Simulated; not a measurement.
**V_Cd+V_Se in zinc-blende CdSe**

Method: PBE, PAW (plane waves to 420 eV). The supercell holds 64 host sites (2×2×2 repeats of a cell of 8 atoms), with a 2×2×2 shifted k-point sampling for the final energies. Sites at the start: the Cd site; Se 2.68 Å away. Charged cells carry a point-charge image correction with potential alignment at far atoms. Dielectric constants: PBE linear response of the host. Host gap at this level: 0.49 eV. Finite-size and sampling errors can reach tenths of an eV here. Levels are measured in PBE's own, too narrow, gap. Spin–orbit coupling is left out. Each state is the lowest found from its start.

Formation energies E_f are given with the Fermi level at the valence-band maximum. Chemical conditions: Cd-rich (Δμ(Cd) = 0.00 eV, Δμ(Se) = -1.27 eV; only phases computed here count, gases as isolated molecules at 0 K); Se-rich (Δμ(Cd) = -1.27 eV, Δμ(Se) = 0.00 eV; only phases computed here count, gases as isolated molecules at 0 K). Reference phases: Cd: hcp Cd, Se: trigonal Se.

The name describes the start.

Charges with a result: +1, 0, −1. Others weren't obtained, and one of them could lie lower, also by skipping a charge.

```json
[
 {"charge": "+1†", "moment (μB)": "1.0", "largest move off a lattice site (Å)": "0.65", "image correction with alignment (eV)": "-0.31", "E_f, Cd-rich (eV)": "–", "E_f, Se-rich (eV)": "–"},
 {"charge": "0†", "moment (μB)": "not spin-polarised", "largest move off a lattice site (Å)": "0.65", "image correction with alignment (eV)": "0.07", "E_f, Cd-rich (eV)": "1.95", "E_f, Se-rich (eV)": "1.95"},
 {"charge": "−1†", "moment (μB)": "quenched", "largest move off a lattice site (Å)": "0.64", "image correction with alignment (eV)": "0.46", "E_f, Cd-rich (eV)": "–", "E_f, Se-rich (eV)": "–"}
]
```

† Not settled in this cell, so no level is given: charge +1: a level filled in part, carriers not clearly localised, level within 0.1 eV of a band edge or past it; charge 0: carriers not clearly localised, a correction for the charge's moments that the other states lack; charge −1: a level filled in part, carriers not clearly localised, level within 0.1 eV of a band edge or past it.

Starting moments that weren't kept: charge −1 began with 1 μB and ended with 0.0.

Flagged in the runs: a strain field that reaches the edge of the cell.

All states together cost about 8 core-hours (a rough figure).
